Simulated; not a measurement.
Levels about the gap of amorphous Ge12Sb12Te28C4 (56 atoms in a cell of 1665 Å³, 5.94 g/cm³; zone centre alone, so wide bands show as single levels with stretches between that a denser mesh fills), at the geometry that PBE-D3(BJ) relaxed, where it gives 0.1 GPa on a denser mesh. The participation number counts the atoms over which a state spreads; weights are charges in smoothed Voronoi cells. The levels come from a single point, so bond lengths are those of that geometry. Method of the levels: PBE-D3(BJ), scalar-relativistic without spin-orbit coupling, PAW (unnamed code default set, large-core Te). Sampling: the zone centre alone; Fermi-Dirac width 0.05 eV; no spin polarisation. The 0.33 eV between the highest filled and the lowest empty level is a value of this cell and mesh.

A CHGNet melt-quench gave the starting glass, which DFT then relaxed. The hot cell started wider than the set density and was brought back towards it in steps. It is the lowest in DFT energy of 4 quenches. It is a model cell: composition and starting density were chosen by hand, and all elements were melted together. The geometry includes D3(BJ) dispersion. Its density started from a set value of 5.65 and ended at 5.94 g/cm³. The quench (nominally 50 K/ps over its main leg) was far faster than any real one, so the model tends to hold more defects than a real film. A cell of this size samples the disorder only roughly. The volume was free in the relaxation, at fixed shape. On a 2×2×2 Γ-centred mesh force components of up to 0.24 eV/Å stay, since the relaxation ran on one k-point at (1/4, 1/4, 1/4).

| E - E(highest filled), eV | filling | participation number | largest on | weight Te | weight Sb | weight Ge | weight C |
|---|---|---|---|---|---|---|---|
| -0.45 | filled | 39.3 | Te, 3 neighbours | 0.62 | 0.21 | 0.11 | 0.05 |
| -0.42 | filled | 32.8 | Te, 2 neighbours | 0.71 | 0.13 | 0.15 | 0.01 |
| -0.32 | filled | 34.2 | Te, 3 neighbours | 0.68 | 0.16 | 0.13 | 0.02 |
| -0.22 | filled | 21.2 | Te, 2 neighbours | 0.67 | 0.18 | 0.11 | 0.03 |
| -0.22 | filled | 33.4 | Te, 2 neighbours | 0.68 | 0.13 | 0.16 | 0.03 |
| -0.08 | filled | 19.5 | Te, 2 neighbours | 0.66 | 0.18 | 0.12 | 0.04 |
| 0.00 | filled | 29.7 | Te, 3 neighbours | 0.56 | 0.27 | 0.15 | 0.03 |
| 0.33 | empty | 21.0 | Sb, 3 neighbours | 0.39 | 0.41 | 0.16 | 0.04 |
| 0.50 | empty | 36.4 | Te, 4 neighbours | 0.59 | 0.22 | 0.17 | 0.03 |
| 0.57 | empty | 37.6 | Te, 3 neighbours | 0.55 | 0.21 | 0.20 | 0.04 |
| 0.66 | empty | 29.6 | Te, 4 neighbours | 0.55 | 0.19 | 0.22 | 0.04 |
| 0.69 | empty | 36.3 | Ge, 4 neighbours | 0.49 | 0.20 | 0.25 | 0.06 |
| 0.75 | empty | 35.7 | Te, 4 neighbours | 0.58 | 0.19 | 0.20 | 0.04 |
| 0.88 | empty | 40.9 | Sb, 4 neighbours | 0.46 | 0.28 | 0.21 | 0.05 |

Most localised among these is the filled level at -0.08 eV, on a Te atom, which has 2 neighbours (Sb 2.85 Å, Te 3.00 Å).
